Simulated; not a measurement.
Consider a periodic stack without vacuum, hcp Mg (0 0 1) on litharge SnO (0 0 1) (film strained to the substrate, started from cuts of the bulks and a machine-learned relaxation; slabs O18Sn12 and Mg20, which can lie off the formulas): substrate slab O18Sn12, film Mg20, surface cells [[-1, 2], [-1, -1]] and [[-2, 1], [-1, -2]], film strained by -1.3 and +2.6 %, outermost planes O/O and Mg/Mg as cut, which need not be the usual terminations and can put a slab off its formula. Its start:

```xyz
50
Lattice="8.6492 0.0000 -0.0006 -1.7298 5.1895 -0.0220 0.7176 -1.5350 21.2396" Properties=species:S:1:pos:R:3 pbc="T T T"
O      2.5922     0.7406    -1.2566
O      3.8659     4.1908    -1.6939
O      8.1041     2.2967     0.7430
O      2.2012     3.1084     0.2351
O      5.2883     1.5221    -0.3638
O      8.3445    -0.2310    -0.1294
O      2.6645     0.8848     5.9093
O      4.3897     4.3361     5.8949
O      7.8415     2.5985     5.9479
O      1.7933     3.4836     5.8801
O      5.2527     1.7448     5.9246
O      8.7130     0.0079     5.9517
Sn     0.9332     1.7153     4.7800
Sn     4.3987     0.0198     4.7346
Sn     6.1086     3.4515     4.7618
Sn     2.8088     3.1354     2.2775
Sn     7.7854     0.4926     2.0206
Sn    -0.1014     3.8924     2.5066
O      2.5119     0.3092    12.2137
O      3.7316     4.1064    11.7020
O      7.7946     2.0642    11.7139
O      1.5942     2.8374    13.0621
O      5.1550     1.5732    11.2372
O      8.3917    -0.6534    12.0399
Sn     1.4900     2.6109     9.2596
Sn     4.9231    -0.1829     9.7557
Sn     6.4622     3.0886    10.3578
Sn     3.5255     2.6131     7.0680
Sn     6.9824     0.8772     7.1027
Sn     0.0715     4.3435     7.0927
Mg     4.0617    -0.5231    12.9179
Mg     3.3404     2.1611    11.8429
Mg     8.4248     3.7320    12.5301
Mg     0.7647     1.1224    12.2424
Mg     6.7057     0.4205    12.0928
Mg     1.5119    -0.4034    15.2962
Mg     2.0671     2.6137    15.0213
Mg     5.2940     3.7227    14.9805
Mg     7.6792     1.6111    15.0762
Mg     4.5826     0.5929    15.3613
Mg     3.2109    -0.8054    18.0007
Mg     4.0407     2.5383    17.6412
Mg     7.1301     3.3953    17.5232
Mg     0.8751     1.3355    17.7304
Mg     6.5148     0.3625    17.6326
Mg     1.7400    -0.1337    21.0613
Mg     3.1125     3.4042    20.6922
Mg     5.7799     4.1054    20.1135
Mg     7.1258     1.5204    21.4846
Mg     4.3574     0.8717    20.2903
```

The start was prepared with a machine-learned potential, and the result is one local minimum, with the in-plane cell held and forces under 0.04 eV/Å; the film can end far from its bulk form.

These are PBE (plane waves to 420 eV, PAW) values and carry that method's errors. No spin–orbit coupling; the runs are not spin-polarised. Its k-point mesh 3×5×1, Fermi–Dirac width 0.05 eV.

### Question
Predict the relaxed interface.

### Answer
```
Item                                                                                          Value
--------------------------------------------------------------------------------  -----------------
interface area                                                                              44.9 Å²
period                                                                                      22.37 Å
heights between the outermost atoms of the two slabs at the two interfaces        -1.20 and -2.28 Å
Mg–O contacts across the interfaces within 1.22 times the sum of covalent radii     44, mean 2.07 Å
Mg–Sn contacts across the interfaces within 1.22 times the sum of covalent radii    10, mean 3.16 Å
```

A negative height means that the slabs interpenetrate: the outermost atoms of one lie beyond those of the other.
